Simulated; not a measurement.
A computed series for WSe2: point defects

Take a 12-atom supercell of WSe$_{2}$ in the 2H-MoS2 type structure (space group P6_3/mmc, No. 194; a = 3.300 Å, c = 13.151 Å; layered, stacked along the Cartesian z axis) at its relaxed geometry as the base.

One neutral defect a cell, atoms relaxed at fixed cell.

Method: r2SCAN+rVV10 (PAW, spin-orbit coupling left out).

| variant | largest displacement of a host atom from its site in the perfect cell | pressure |
|---|---|---|
| perfect supercell | – | 0.0 GPa |
| W vacancy, symmetric start | 0.19 Å | -0.8 GPa |
| Os on a W site | 0.25 Å | 0.8 GPa |
| Se on a W site (antisite) | 0.25 Å | 3.5 GPa |

Other magnetic orders, which the real material may have, were not ruled out. The cell is small, so the values are those of an ordered compound at a high defect concentration; dilute-limit values will differ. The mesh was chosen for an insulator and is coarse for the gapless case. Defects with a symmetric start kept the site's symmetry and may sit on a saddle; the others started slightly shaken. Seeded moments were not kept for W vacancy, Os on a W site and Se on a W site (antisite).
